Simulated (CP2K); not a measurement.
## Short convergence ladders for InSb (R3m, 2 atoms in the cell)

```yaml
crystal:
  lattice:
    - [4.56831, 0.00000, 0.00000]
    - [2.28415, 3.95627, 0.00000]
    - [2.28415, 1.31876, 3.73001]
  atoms:
    - { symbol: In, position: [0.00447, 0.00447, 0.00447] }
    - { symbol: Sb, position: [0.25000, 0.25000, 0.25000] }
```

Base method: LDA (Pade form), GPW, DZVP-MOLOPT-SR-GTH basis, GTH-PADE potentials (GTH_POTENTIALS) (CP2K 2026.2).

Base settings: CUTOFF = 500 Ry; REL_CUTOFF = 40 Ry; SMEAR/METHOD = FERMI_DIRAC; ELECTRONIC_TEMPERATURE = 116.05 K; KPOINTS/SCHEME = MONKHORST-PACK 3 3 3; XC_FUNCTIONAL = PADE; In/BASIS_SET = DZVP-MOLOPT-SR-GTH-q13; In/POTENTIAL = GTH-PADE-q13; Sb/BASIS_SET = DZVP-MOLOPT-SR-GTH-q5; Sb/POTENTIAL = GTH-PADE-q5.

**The k-point mesh**

The second cell is the first with its lattice scaled by 0.98.

Only quantities that move along the ladder and can be compared are tabulated.

| KPOINTS/SCHEME | free energy less the last step's (meV/atom) | energy of the compressed cell less the first (meV/atom) | pressure (GPa) | largest difference of a force vector from the last step's (eV/Å) |
|---|---|---|---|---|
| MACDONALD 2 2 2 0.25 0.25 0.25 | 1020.97 | 111.55 | 7.00 | 0.290 |
| MONKHORST-PACK 3 3 3 | 251.08 | 42.66 | 1.77 | 0.075 |
| MACDONALD 4 4 4 0.125 0.125 0.125 | 79.09 | 27.43 | 0.62 | 0.029 |
| MONKHORST-PACK 5 5 5 | 28.87 | 22.88 | 0.28 | 0.014 |
| MACDONALD 6 6 6 0.08333333333 0.08333333333 0.08333333333 | 11.60 | 21.32 | 0.16 | 0.007 |
| MONKHORST-PACK 7 7 7 | 4.88 | 20.73 | 0.12 | 0.004 |
| MACDONALD 8 8 8 0.0625 0.0625 0.0625 | 2.00 | 20.48 | 0.10 | 0.002 |
| MONKHORST-PACK 9 9 9 | 0.66 | 20.37 | 0.09 | 0.001 |
| MACDONALD 10 10 10 0.05 0.05 0.05 | 0.00 | 20.31 | 0.09 | 0.000 |

Coarsest KPOINTS/SCHEME that holds the pressure within 0.05 GPa of the last step, with all finer ones: MONKHORST-PACK 7 7 7; the step before is off by 0.07 GPa.

Coarsest KPOINTS/SCHEME that holds the free energy within 1 meV/atom: not settled: the last two steps still differ by 0.66 meV/atom, over half the tolerance, so the ladder does not show it.

Coarsest KPOINTS/SCHEME that holds the forces within 0.005 eV/Å of the last step, with all finer ones: MONKHORST-PACK 7 7 7; the step before is off by 0.007 eV/Å.

The energy difference between the two cells stays within 1 meV/atom of the last step's from MONKHORST-PACK 7 7 7 on, the total only from MONKHORST-PACK 9 9 9 on: much of the error is common to both cells and cancels.

**The k-point mesh at a smearing width of 0.3 eV**

In this ladder: ELECTRONIC_TEMPERATURE = 3481.36 K.

Only quantities that move along the ladder and can be compared are tabulated.

| KPOINTS/SCHEME | free energy less the last step's (meV/atom) | pressure (GPa) | largest difference of a force vector from the last step's (eV/Å) |
|---|---|---|---|
| MONKHORST-PACK 3 3 3 | 214.88 | 2.13 | 0.030 |
| MACDONALD 4 4 4 0.125 0.125 0.125 | 62.36 | 0.96 | 0.015 |
| MONKHORST-PACK 5 5 5 | 19.73 | 0.58 | 0.008 |
| MACDONALD 6 6 6 0.08333333333 0.08333333333 0.08333333333 | 6.51 | 0.43 | 0.005 |
| MONKHORST-PACK 7 7 7 | 2.14 | 0.36 | 0.002 |
| MACDONALD 8 8 8 0.0625 0.0625 0.0625 | 0.67 | 0.34 | 0.001 |
| MACDONALD 10 10 10 0.05 0.05 0.05 | 0.00 | 0.32 | 0.000 |

Coarsest KPOINTS/SCHEME that holds the forces within 0.01 eV/Å of the last step, with all finer ones: MONKHORST-PACK 5 5 5; the step before is off by 0.015 eV/Å.

Coarsest KPOINTS/SCHEME that holds the free energy within 5 meV/atom of the last step, with all finer ones: MONKHORST-PACK 7 7 7; the step before is off by 6.5 meV/atom.

Coarsest KPOINTS/SCHEME that holds the pressure within 0.5 GPa of the last step, with all finer ones: MONKHORST-PACK 5 5 5; the step before is off by 0.65 GPa.

**The width of cold smearing**

In this ladder: SMEAR/METHOD = MARZARI_VANDERBILT; ELECTRONIC_TEMPERATURE = default; KPOINTS/SCHEME = MONKHORST-PACK 5 5 5.

Narrow widths need finer meshes than wide ones, so the last steps can hold mesh noise.

Only quantities that move along the ladder and can be compared are tabulated; pressure and forces are left out, as mesh noise rules them at narrow widths.

```csv
SIGMA,free energy less the last step's (meV/atom)
0.5 eV,8.01
0.3 eV,1.59
0.2 eV,-0.15
0.1 eV,-0.12
0.05 eV,0.00
```

Widest SIGMA that holds the free energy within 1 meV/atom of the last step, with all finer ones: 0.2 eV; the step before is off by 1.6 meV/atom.

On the base run: the starting cell has typed, rounded lattice constants, without a prior relaxation at this level. Its lattice was rescaled by up to half a per cent. One atom was moved a little off its site on purpose. Values carry the incompleteness of an atom-centred basis. The run gives no clean gap (levels at the Fermi energy touch, overlap or are partly filled at this smearing), which alone does not show that the compound is a metal. Without a gap this mesh is coarse (it stands for a supercell whose shortest vector is 14 Å).

Left out of this page: 2 runs of the series outside the window shown, repeating another row's setting, or not comparable; 1 run of the series unsound by tests on forces, stress, charge or solver warnings.
